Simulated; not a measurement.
By PBEsol, the system below comes out a metal.

The ballistic (Sharvin) conductance counts the channels at the Fermi level: G/A = (e²/h) × channels of both spins per area.

Here is the system:

```
Co
1.0
    4.27914     0.00000     0.00000
    0.00000     8.08823     0.00000
    2.13957     0.00000     1.23528
Co
4
Cartesian
  0.00000   0.00000   0.00000
  0.00000   4.04411   0.00000
  2.85276   2.02206   0.00000
  1.42638   6.06617   0.00000
```

Space group of this cell: P6_3/mmc. The cell is taken as given; by PBEsol its mean pressure is -6.3 GPa.

Signs of the converged moments (0: under 0.4 μB), in the order of the atoms: + + + +.

The current flows along the normal of the first two printed cell vectors, the (110) plane of the conventional cell. No spin-orbit coupling; the value is a mean over 0.1 eV about the Fermi level. The run is spin-polarised; the ferromagnetic order is imposed and was not compared with others.

Problem. Predict the ballistic conductance per area from PBEsol run with an electronic-structure code.

Solution. 1.1 × 10¹⁵ S/m² for both spins, 0.50 from spin up and 0.64 from spin down (polarisation -12 %).
